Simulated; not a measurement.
Consider a periodic stack without vacuum, fcc Al (1 1 1) on wurtzite GaN (0 0 1), 1 S added to 3 surface sites at each interface (film strained to the substrate, faces as cut): substrate slab Ga18N18, film Al16S2, surface cells [[-1, 1], [-1, -2]] and [[0, -2], [2, 0]], film strained by -2.5 and -2.5 %, faces Ga/N and Al/Al as cut (like faces can put a slab off its formula). Its start:

```
CELL_PARAMETERS angstrom
      5.57456     0.00000    -0.00846
     -2.78728     4.82771     0.03837
      0.88285    -1.66658    29.26484
ATOMIC_POSITIONS crystal
  Ga 0.98520 0.24347 0.03889
  Ga 0.40807 0.10643 0.03592
  Ga 0.64645 0.68250 0.03510
  Ga 0.34305 0.37620 0.12971
  Ga 0.67290 0.03991 0.12974
  Ga 0.00939 0.70900 0.12815
  N  0.00694 0.36456 0.10877
  N  0.34383 0.03908 0.10855
  N  0.67483 0.70233 0.10849
  N  0.34173 0.39473 0.19671
  N  0.67436 0.06065 0.19673
  N  0.00834 0.72742 0.19589
  Ga 0.00807 0.40190 0.21829
  Ga 0.34011 0.06632 0.21835
  Ga 0.67626 0.73421 0.21838
  Ga 0.33989 0.42562 0.30717
  Ga 0.67301 0.09224 0.30717
  Ga 0.00639 0.75860 0.30734
  N  0.00666 0.41937 0.28527
  N  0.33947 0.08541 0.28533
  N  0.67381 0.75252 0.28531
  N  0.33944 0.44562 0.37435
  N  0.67130 0.11199 0.37434
  N  0.00498 0.77759 0.37449
  Ga 0.00544 0.45039 0.39598
  Ga 0.33745 0.11802 0.39601
  Ga 0.67228 0.78591 0.39599
  Ga 0.34414 0.48126 0.48502
  Ga 0.66546 0.14788 0.48503
  Ga 0.99814 0.80204 0.48468
  N  0.00535 0.46614 0.46321
  N  0.33000 0.13503 0.46330
  N  0.67320 0.81045 0.46330
  N  0.43764 0.56949 0.55241
  N  0.59661 0.19531 0.55225
  N  0.96548 0.72440 0.55179
  Al 0.11073 0.97131 0.65034
  Al 0.33209 0.83742 0.57509
  Al 0.12057 0.47018 0.65911
  Al 0.61685 0.44930 0.66172
  Al 0.32404 0.42595 0.74065
  Al 0.84028 0.43469 0.74268
  Al 0.34211 0.93313 0.72796
  Al 0.82060 0.91957 0.72899
  Al 0.63494 0.07801 0.81541
  Al 0.13244 0.07350 0.81309
  Al 0.64111 0.59444 0.81936
  Al 0.13980 0.58621 0.82573
  Al 0.95528 0.77704 0.90317
  Al 0.47547 0.77704 0.90477
  Al 0.95367 0.25309 0.89997
  Al 0.45745 0.26249 0.89236
  S  0.66611 0.50243 0.57254
  S  0.11500 0.60872 0.96008
```

The start was prepared with a machine-learned potential, and the result is one local minimum, with the in-plane cell held and forces under 0.04 eV/Å; the film can end far from its bulk form.

The numbers are results of PBE (plane waves to 420 eV, PAW), not measurements. No spin–orbit coupling; the runs are not spin-polarised; PBE gaps are too small against experiment. Its k-point mesh 6×6×1, Fermi–Dirac width 0.05 eV.

### Question
Predict the relaxed interface.

### Answer
* **interface area**: 26.9 Å²
* **period**: 28.33 Å
* **gaps between the outermost planes at the two interfaces**: 0.49 and 0.69 Å
* **Ga–S contacts across the interfaces within 1.22 times the sum of covalent radii**: 3, mean 2.38 Å
* **Al–N contacts across the interfaces within 1.22 times the sum of covalent radii**: 3, mean 1.93 Å
* **N–S contacts across the interfaces within 1.22 times the sum of covalent radii**: 3, mean 1.64 Å
* **Al–Ga contacts across the interfaces within 1.22 times the sum of covalent radii**: 1, mean 2.79 Å
* **estimate of the barrier**: withheld, since the two interfaces are unlike
